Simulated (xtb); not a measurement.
xtb 6.7.1, GFN2-xTB: Si(Me)3(NMe2) cation (CN(C)[Si](C)(C)C), charge +1, multiplicity 2, 22 atoms. The geometry is a generated start, not checked to be a minimum at this level.

```yaml
method: GFN2-xTB
"--acc": 1 (default)
"--etemp (K)": 300 (default)
detailed input (--input): "none: ANC optimiser, Lindh (1995) Hessian, microcycle=20, maxdispl=1.0, hlow=0.01 (default)"
basis_functions: 49
valence_electrons: 43
```

```xyz
22

C      1.6919    -1.0006     1.0346
N      1.1041    -0.0207     0.1526
C      1.9876     0.3007    -0.9416
Si    -0.6140     0.1524     0.0076
C     -1.4820    -1.2129    -1.0215
C     -1.3487     0.1250     1.7646
C     -0.9561     1.8338    -0.8213
H      1.0465    -1.1622     1.8919
H      1.8536    -1.9592     0.5280
H      2.6590    -0.6377     1.3895
H      2.1762    -0.5675    -1.5839
H      1.5567     1.0921    -1.5461
H      2.9467     0.6446    -0.5484
H     -1.3253    -2.1966    -0.5867
H     -2.5535    -1.0502    -1.0795
H     -1.1044    -1.2452    -2.0400
H     -0.8067     0.7769     2.4404
H     -1.3431    -0.8740     2.1890
H     -2.3815     0.4571     1.7438
H     -2.0012     2.1012    -0.7119
H     -0.7397     1.8131    -1.8847
H     -0.3662     2.6298    -0.3765
```

Charge 1 and multiplicity 2 are set for this test and not shown to be the ground state. GFN-xTB has no spin term: --uhf 1 sets the occupations alone.

The structure is relaxed from this start with --opt LEVEL for the levels crude, sloppy, loose, lax, normal, tight, vtight, extreme, once each. Up to the end of the extreme run atoms move by at most 0.39 Å along an axis.

Choose the cheapest level whose final energy lies within 5 meV of that of extreme.

lax: 18 cycles against 37, ending 1.9 meV above.

```json
[
 {"level": "crude", "cycles": "4", "energy above the extreme run (meV)": "21", "gradient norm (eV/Å)": "0.21"},
 {"level": "sloppy", "cycles": "6", "energy above the extreme run (meV)": "16", "gradient norm (eV/Å)": "0.13"},
 {"level": "loose", "cycles": "11", "energy above the extreme run (meV)": "8.7", "gradient norm (eV/Å)": "0.13"},
 {"level": "lax", "cycles": "18", "energy above the extreme run (meV)": "1.9", "gradient norm (eV/Å)": "0.12"},
 {"level": "normal", "cycles": "24", "energy above the extreme run (meV)": "0.38", "gradient norm (eV/Å)": "0.032"},
 {"level": "tight", "cycles": "29", "energy above the extreme run (meV)": "0.063", "gradient norm (eV/Å)": "0.0094"},
 {"level": "vtight", "cycles": "37", "energy above the extreme run (meV)": "under 0.01", "gradient norm (eV/Å)": "0.0029"},
 {"level": "extreme", "cycles": "37", "energy above the extreme run (meV)": "—", "gradient norm (eV/Å)": "0.0029"}
]
```
